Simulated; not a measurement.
The reference is MoTe₂ (space group P6_3/mmc, No. 194; a = 3.497 Å, c = 13.696 Å; layered, stacked along the Cartesian z axis). Axes: x lies along a and z along c of the hexagonal cell.

All numbers come from an electronic-structure code, PBE-D3(BJ), PAW, cutoff 420 eV, no spin-orbit coupling.

For the base:

- Gap character: indirect, Γ → K–Γ (44 % along)
- Width of the top valence band: 1.03 eV

Modification: biaxial strain −1.80 %, plane normal [001], relaxed out of plane (Cartesian); in-plane vectors clamped, the third vector and the atoms free.

Problem. How does this affect the hole mass, gap character, in-plane stress, ratio −ε⊥/ε∥ and width of the top valence band?

Solution. The hole mass comes out as 0.49 mₑ out of plane, 0.76 mₑ in plane (at K); the gap character goes from indirect, Γ → K–Γ (44 % along) to indirect, K → K–Γ (44 % along); the mean in-plane stress (compression positive) amounts to +3.0 GPa; the ratio −ε⊥/ε∥ is 0.46; the width of the top valence band falls by 0.10 eV to 0.93 eV.

Spin-orbit coupling, missing from the scalar runs, can matter with Te. Masses are band curvatures over ±0.01 Å⁻¹ around the edge. Whether these cells are dynamically stable was not tested. The D3 term's C6 switches between coordination references near this geometry, which can add small steps to energies.
